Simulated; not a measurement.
Consider this model of amorphous In$_{20}$O$_{30}$. The frame is taken from the quench, at a set temperature of 300 K (mean kinetic temperature of the stretch 321 K), run with the CHGNet potential and a short-range wall. O atoms were pushed apart under 1.9 Å during the dynamics, to hinder bonds among them. The volume is set by the preparation, not predicted. It is a model cell: composition and starting density were chosen by hand, and all elements were melted together. Levels lie close to the Fermi energy in this frame, and no moments were tried. The stretch lasted under a few ps.

```xyz
50
Lattice="9.1435 0.0000 0.0000 0.0000 9.1435 0.0000 0.0000 0.0000 9.1435" Properties=species:S:1:pos:R:3 pbc="T T T"
In     0.8773     7.6430     1.6108
In     8.4754     3.4234     2.4488
In     0.7946     4.6175     5.3809
In     3.0558     7.4413     4.1675
In     4.0975     4.3113     4.1059
In     4.1078     5.8315     7.4432
In     4.0547     0.1077     8.9652
In     7.9744     5.5118     8.6212
In     7.1633     0.1903     0.6270
In     1.0370     7.8366     7.3617
In     8.7741     0.7304     4.6135
In     6.4730     8.1117     6.4828
In     2.3063     1.4387     2.7617
In     3.2738     1.8783     6.1163
In     6.8996     6.3353     3.0123
In     0.3944     2.1054     8.3615
In     6.6330     2.7932     6.8956
In     2.1455     4.7301     1.1507
In     5.2877     3.2239     0.5754
In     5.7502     0.9588     3.7057
O      1.7437     6.5396     5.6341
O      5.2821     1.2312     1.5102
O      4.7885     6.1241     3.3814
O      7.6221     1.5715     2.8880
O      5.8985     8.2874     8.5413
O      4.6123     1.7577     7.8252
O      1.4143     0.9413     6.4768
O      5.2882     2.7037     5.0120
O      6.1605     4.6835     7.7976
O      3.4931     3.2226     2.3315
O      8.1303     7.1051     7.1269
O      6.9901     8.2893     4.2592
O      7.2337     2.3029     8.9096
O      2.0610     6.2547     2.7050
O      8.2291     4.8829     3.9947
O      3.7571     4.3857     8.9917
O      0.9296     2.8297     3.9978
O      6.9661     4.6340     1.4108
O      0.0188     0.0740     9.0012
O      8.8983     3.8586     7.2683
O      0.7654     5.9911     0.0605
O      3.6538     0.4860     4.3355
O      2.9293     7.6189     8.1843
O      1.0683     2.8753     1.1188
O      8.0086     7.5113     1.6135
O      4.6119     7.0208     5.9001
O      2.9391     4.0184     5.9666
O      2.5228     9.0956     1.3592
O      7.3546     0.9521     6.0859
O      1.0274     8.8578     3.5067
```

All values below come from PBE, scalar-relativistic without spin-orbit coupling (plane waves to 420 eV, PAW). Sampling: the zone centre alone; Fermi-Dirac width 0.02 eV; no spin polarisation. One k-point is coarse where levels lie close to the Fermi energy, as here: forces can move by some tenths of an eV/Å on a denser mesh.

**Question.** What static pressure (without the ions' kinetic part) does the frame have on this sampling and cutoff?

**Answer.** -5.45 GPa

**Question.** List the forces that the calculation returns.

**Answer.** 
| atom | Fx | Fy | Fz |
|---|---|---|---|
| In1 | 0.99 | 1.31 | -0.07 |
| In2 | 0.09 | -0.13 | 0.52 |
| In3 | -0.31 | -0.12 | -0.06 |
| In4 | -0.15 | 0.51 | 0.72 |
| In5 | 0.14 | -0.81 | 0.07 |
| In6 | -0.46 | -1.03 | 0.86 |
| In7 | -0.56 | -0.62 | 1.26 |
| In8 | -0.82 | -0.43 | -0.41 |
| In9 | 0.85 | 0.93 | 0.69 |
| In10 | -0.61 | 0.20 | -0.32 |
| In11 | 0.74 | 0.18 | -0.64 |
| In12 | -0.31 | 0.08 | -0.91 |
| In13 | -0.55 | 0.63 | 0.22 |
| In14 | 0.52 | 0.06 | -0.15 |
| In15 | 0.55 | 0.18 | 0.46 |
| In16 | -0.67 | -0.65 | -0.26 |
| In17 | -0.13 | 0.07 | -0.29 |
| In18 | 0.82 | -0.23 | 0.33 |
| In19 | 1.06 | -0.20 | 0.31 |
| In20 | -0.34 | 0.15 | -0.19 |
| O21 | -0.42 | 0.23 | 0.56 |
| O22 | 0.08 | -0.89 | -0.03 |
| O23 | 0.12 | -0.06 | -0.18 |
| O24 | 0.28 | -0.30 | 0.24 |
| O25 | -0.70 | -0.52 | -0.40 |
| O26 | -0.61 | 0.41 | -0.79 |
| O27 | -0.56 | -0.08 | 1.01 |
| O28 | 0.03 | 0.14 | 0.07 |
| O29 | -0.62 | 0.32 | -0.47 |
| O30 | 0.45 | 0.81 | 0.74 |
| O31 | 1.21 | -0.69 | 0.30 |
| O32 | -0.87 | -0.32 | 0.13 |
| O33 | 0.44 | -0.72 | 0.14 |
| O34 | -0.09 | -0.81 | -0.56 |
| O35 | -0.11 | 0.51 | 0.04 |
| O36 | -0.92 | 1.40 | -0.55 |
| O37 | -0.08 | -0.68 | 0.10 |
| O38 | 0.10 | 0.14 | 0.13 |
| O39 | 0.62 | 0.19 | -0.49 |
| O40 | 0.22 | -0.15 | -0.82 |
| O41 | 0.47 | 0.25 | 0.36 |
| O42 | 0.44 | -0.18 | -0.13 |
| O43 | 0.56 | -0.44 | -0.22 |
| O44 | -0.81 | 0.19 | -0.21 |
| O45 | -2.10 | -0.24 | -0.04 |
| O46 | 0.94 | 0.55 | -0.26 |
| O47 | 0.14 | 0.22 | -0.69 |
| O48 | 0.77 | -0.09 | -0.82 |
| O49 | -0.23 | 0.58 | 0.56 |
| O50 | 0.41 | 0.15 | 0.13 |
(forces in eV/Å)
